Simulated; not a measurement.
Structure of liquid or glassy (it is in mid-quench) Si$_{30}$O$_{12}$N$_{32}$ (periodic cell): The frame is taken from the quench, at a set temperature of 1485 K (the ramp that ends there ran at a mean of 2063 K), run with the CHGNet potential and a short-range wall. O and N atoms were pushed apart under 1.9 Å during the dynamics, to hinder bonds among them. The volume is set by the preparation, not predicted. It is a model cell: composition and starting density were chosen by hand, and all elements were melted together. The stretch lasted under a few ps.

```yaml
crystal:
  lattice:
    - [9.46799, 0.00000, 0.00000]
    - [0.00000, 9.46799, 0.00000]
    - [0.00000, 0.00000, 9.46799]
  atoms:
    - { symbol: Si, position: [0.16614, 0.37706, 0.07604] }
    - { symbol: Si, position: [0.65200, 0.36557, 0.69914] }
    - { symbol: Si, position: [0.90551, 0.89425, 0.04153] }
    - { symbol: Si, position: [0.97799, 0.84591, 0.28664] }
    - { symbol: Si, position: [0.70886, 0.51341, 0.90763] }
    - { symbol: Si, position: [0.34287, 0.10689, 0.41412] }
    - { symbol: Si, position: [0.23014, 0.42673, 0.49050] }
    - { symbol: Si, position: [0.92713, 0.30295, 0.46179] }
    - { symbol: Si, position: [0.72571, 0.63852, 0.17277] }
    - { symbol: Si, position: [0.23321, 0.70100, 0.25687] }
    - { symbol: Si, position: [0.97491, 0.44505, 0.82706] }
    - { symbol: Si, position: [0.50592, 0.31069, 0.97709] }
    - { symbol: Si, position: [0.17616, 0.08535, 0.12024] }
    - { symbol: Si, position: [0.75496, 0.84150, 0.71302] }
    - { symbol: Si, position: [0.38466, 0.01170, 0.90494] }
    - { symbol: Si, position: [0.88386, 0.23442, 0.10255] }
    - { symbol: Si, position: [0.48651, 0.63103, 0.71467] }
    - { symbol: Si, position: [0.27153, 0.88578, 0.64221] }
    - { symbol: Si, position: [0.73995, 0.57151, 0.51084] }
    - { symbol: Si, position: [0.19930, 0.49400, 0.78401] }
    - { symbol: Si, position: [0.73351, 0.38415, 0.21493] }
    - { symbol: Si, position: [0.38317, 0.40962, 0.28654] }
    - { symbol: Si, position: [0.00307, 0.55424, 0.32354] }
    - { symbol: Si, position: [0.66673, 0.09010, 0.06429] }
    - { symbol: Si, position: [0.30071, 0.73333, 0.94272] }
    - { symbol: Si, position: [0.52643, 0.07099, 0.63406] }
    - { symbol: Si, position: [0.02499, 0.77542, 0.77094] }
    - { symbol: Si, position: [0.49030, 0.84076, 0.15282] }
    - { symbol: Si, position: [0.55382, 0.35326, 0.49133] }
    - { symbol: Si, position: [0.02090, 0.02598, 0.51905] }
    - { symbol: O, position: [0.91303, 0.96061, 0.40454] }
    - { symbol: O, position: [0.29475, 0.11501, 0.24512] }
    - { symbol: O, position: [0.28202, 0.42135, 0.64942] }
    - { symbol: O, position: [0.21685, 0.98936, 0.47285] }
    - { symbol: O, position: [0.26376, 0.64972, 0.08922] }
    - { symbol: O, position: [0.69287, 0.99494, 0.66708] }
    - { symbol: O, position: [0.49664, 0.05099, 0.44759] }
    - { symbol: O, position: [0.57256, 0.69278, 0.18734] }
    - { symbol: O, position: [0.40028, 0.77539, 0.63045] }
    - { symbol: O, position: [0.60426, 0.96847, 0.18017] }
    - { symbol: O, position: [0.36948, 0.82791, 0.28165] }
    - { symbol: O, position: [0.25109, 0.09164, 0.97579] }
    - { symbol: N, position: [0.80045, 0.74394, 0.55942] }
    - { symbol: N, position: [0.03608, 0.44397, 0.47131] }
    - { symbol: N, position: [0.87012, 0.84475, 0.86646] }
    - { symbol: N, position: [0.05662, 0.22265, 0.10760] }
    - { symbol: N, position: [0.54989, 0.51420, 0.60215] }
    - { symbol: N, position: [0.97022, 0.16949, 0.56642] }
    - { symbol: N, position: [0.35089, 0.37928, 0.09194] }
    - { symbol: N, position: [0.83682, 0.77926, 0.15538] }
    - { symbol: N, position: [0.32712, 0.29739, 0.43549] }
    - { symbol: N, position: [0.54848, 0.24689, 0.64641] }
    - { symbol: N, position: [0.75952, 0.37735, 0.54287] }
    - { symbol: N, position: [0.86782, 0.26486, 0.30246] }
    - { symbol: N, position: [0.01606, 0.59582, 0.76941] }
    - { symbol: N, position: [0.05189, 0.92996, 0.15395] }
    - { symbol: N, position: [0.05461, 0.89510, 0.63573] }
    - { symbol: N, position: [0.79774, 0.57669, 0.32841] }
    - { symbol: N, position: [0.66029, 0.27538, 0.08880] }
    - { symbol: N, position: [0.10009, 0.48043, 0.19922] }
    - { symbol: N, position: [0.81291, 0.41192, 0.80352] }
    - { symbol: N, position: [0.08817, 0.71564, 0.34153] }
    - { symbol: N, position: [0.42966, 0.85870, 0.97633] }
    - { symbol: N, position: [0.18216, 0.84188, 0.85204] }
    - { symbol: N, position: [0.83769, 0.07736, 0.02060] }
    - { symbol: N, position: [0.64796, 0.68919, 0.80513] }
    - { symbol: N, position: [0.34357, 0.58144, 0.84583] }
    - { symbol: N, position: [0.56730, 0.40966, 0.85280] }
    - { symbol: N, position: [0.78955, 0.50705, 0.06499] }
    - { symbol: N, position: [0.57344, 0.39519, 0.31226] }
    - { symbol: N, position: [0.11921, 0.38461, 0.89654] }
    - { symbol: N, position: [0.38109, 0.01423, 0.72385] }
    - { symbol: N, position: [0.53070, 0.12770, 0.93669] }
    - { symbol: N, position: [0.29265, 0.54638, 0.35524] }
```

These are PBE, scalar-relativistic without spin-orbit coupling (plane waves to 420 eV, PAW) values and carry that method's errors. Sampling: the zone centre alone; Fermi-Dirac width 0.1 eV; no spin polarisation.

### Question
What static pressure (without the ions' kinetic part) does the frame have on this sampling and cutoff?

### Answer
5.45 GPa

### Question
List the forces that the calculation returns.

### Answer

| atom | Fx | Fy | Fz |
|---|---|---|---|
| Si1 | -1.17 | -0.38 | 1.16 |
| Si2 | 5.41 | 3.28 | 3.56 |
| Si3 | -0.20 | 2.06 | -2.66 |
| Si4 | -3.36 | 0.18 | 0.96 |
| Si5 | -1.80 | 3.16 | -2.48 |
| Si6 | -3.54 | 0.35 | -2.79 |
| Si7 | -4.82 | 3.71 | -1.71 |
| Si8 | -1.47 | -0.44 | 3.09 |
| Si9 | 4.91 | 3.00 | 0.77 |
| Si10 | 5.84 | -2.22 | -1.25 |
| Si11 | -3.10 | -1.03 | 0.39 |
| Si12 | -1.28 | -2.68 | 3.08 |
| Si13 | -4.19 | -1.30 | 2.98 |
| Si14 | -0.33 | -3.98 | 1.20 |
| Si15 | 1.22 | 2.16 | -1.20 |
| Si16 | 1.61 | -2.97 | 2.03 |
| Si17 | -1.28 | 2.85 | 3.18 |
| Si18 | -4.21 | 1.45 | 2.73 |
| Si19 | 0.89 | 2.45 | 0.93 |
| Si20 | 3.54 | 3.05 | -0.47 |
| Si21 | -0.31 | -0.06 | 3.57 |
| Si22 | 1.65 | -0.43 | -3.85 |
| Si23 | -0.14 | -1.59 | -0.02 |
| Si24 | -3.57 | 0.01 | -0.69 |
| Si25 | -1.26 | 0.20 | -1.11 |
| Si26 | 2.69 | -1.26 | -0.24 |
| Si27 | 0.47 | 3.85 | 0.97 |
| Si28 | -0.50 | 0.62 | 0.26 |
| Si29 | 0.29 | 1.02 | -1.64 |
| Si30 | 1.83 | -6.21 | 0.26 |
| O31 | 0.60 | -1.42 | -2.63 |
| O32 | -0.12 | -0.80 | -0.11 |
| O33 | -1.79 | 0.48 | 1.75 |
| O34 | 1.67 | 1.52 | 0.50 |
| O35 | -0.30 | 2.08 | 1.07 |
| O36 | -2.82 | 0.75 | -0.01 |
| O37 | 0.83 | 0.13 | 2.61 |
| O38 | -2.46 | -0.35 | -0.68 |
| O39 | 1.04 | -3.07 | -0.75 |
| O40 | 0.10 | 1.12 | -0.95 |
| O41 | -1.65 | -0.81 | -1.38 |
| O42 | 1.12 | 0.02 | -2.13 |
| N43 | -1.15 | -2.15 | 0.76 |
| N44 | 2.28 | 0.82 | 0.45 |
| N45 | 1.92 | -0.83 | -1.67 |
| N46 | 3.81 | 0.35 | -0.54 |
| N47 | 2.15 | -1.86 | -3.66 |
| N48 | -0.59 | 6.27 | 1.46 |
| N49 | 1.87 | -1.38 | 0.89 |
| N50 | 1.61 | 1.16 | 1.68 |
| N51 | 3.73 | -3.80 | -2.27 |
| N52 | -2.59 | -3.85 | -3.31 |
| N53 | -0.58 | 1.55 | -1.60 |
| N54 | -4.08 | 1.18 | -6.03 |
| N55 | 3.94 | 1.49 | -1.53 |
| N56 | 3.26 | 2.58 | -3.08 |
| N57 | 2.73 | -1.74 | 0.29 |
| N58 | 1.11 | -2.32 | 0.66 |
| N59 | 1.35 | -0.91 | 1.10 |
| N60 | -1.94 | 0.14 | -1.53 |
| N61 | -1.53 | -2.11 | -0.49 |
| N62 | -4.18 | 1.64 | 1.98 |
| N63 | 0.86 | -2.19 | 2.79 |
| N64 | 0.85 | -2.58 | -0.28 |
| N65 | -0.49 | -1.20 | 0.97 |
| N66 | -1.38 | -1.30 | 0.23 |
| N67 | 0.92 | 1.86 | -1.48 |
| N68 | -0.37 | 2.07 | 1.10 |
| N69 | -1.65 | 0.53 | 1.92 |
| N70 | -2.78 | -0.41 | 1.43 |
| N71 | 1.20 | -1.43 | 0.48 |
| N72 | -0.57 | 0.57 | -1.30 |
| N73 | -1.45 | -0.69 | 0.39 |
| N74 | 1.73 | 0.06 | 1.88 |
(forces in eV/Å)
